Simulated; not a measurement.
Subject: the energy of the reaction as written. Reaction: 2 S (Fddd) + Pt (fcc) → cell A. The sign is products less reactants.

Cell A: a layer of PtS2 (CdI2 type, P-3m1), 3 atoms, hexagonal cell of 3.58 Å (11.1 Å²), symmetry P-3m1 within 0.02 Å, 2.4 Å thick under 16 Å of vacuum, in-plane vectors held at the crystal's; planes from bottom to top: S | Pt | S; all atoms within 0.5 Å of the crystal's sites, in a cell too small to show a reconstruction; spin state with PBE: run without spin, k-point mesh 10×10×1.
```
CELL_PARAMETERS angstrom
      3.58310     0.00000     0.00000
     -1.79155     3.10306     0.00000
      0.00000     0.00000    18.05384
ATOMIC_POSITIONS crystal
  S  0.66667 0.33333 0.43251
  Pt 0.00000 0.00000 0.50000
  S  0.33333 0.66667 0.56749
```

Reference: S (Fddd), 32 atoms in the cell, k-point mesh 4×4×4 on the run's own vectors. Conventional cell: a = 10.325 Å, b = 12.697 Å, c = 24.379 Å, α = 90.00°, β = 90.00°, γ = 90.00°.

Reference: Pt (fcc, Fm-3m), 1 atom in the cell, k-point mesh 26×26×26 on the run's own vectors. Conventional cell: a = b = c = 3.930 Å, α = β = γ = 90.00°.

Plane-wave PAW calculations with the program, its PAW set soft_1, cutoff 500 eV. The structures are at rest with PBE+D3(BJ), within the held lattices; other levels are single points on them. Neutral cells; Fermi-Dirac smearing of at most 0.10 eV in the solids, energies taken to zero width. The lattices are those relaxed with PBE+D3(BJ), so at other levels the solids can be strained, which adds to the spread. Larger cells are relaxed from a start prepared with the learned potential CHGNet, on a coarser mesh till forces fall under 0.03 eV/Å, which some starts already meet. A dispersion term (D3(BJ), or D4 for r2SCAN) was computed beside these levels and is taken off wherever the name lacks it. Space groups of crystals are read within 0.01 Å. Static lattices, no vibrational contributions. The structures are the rest points that the relaxations reached, not proven lowest. Spin-orbit coupling is left out.

Question: What value does r2SCAN give?

Answer: -1.30 eV, for 2 S (Fddd) + Pt (fcc) → cell A.

Question: What do the other levels give, and how wide is the spread?

Answer: 
```csv
Method,value (eV),less r2SCAN
r2SCAN+D4,-1.12,0.18
```

The levels shown span 0.18 eV, from r2SCAN (-1.30) to r2SCAN+D4 (-1.12).
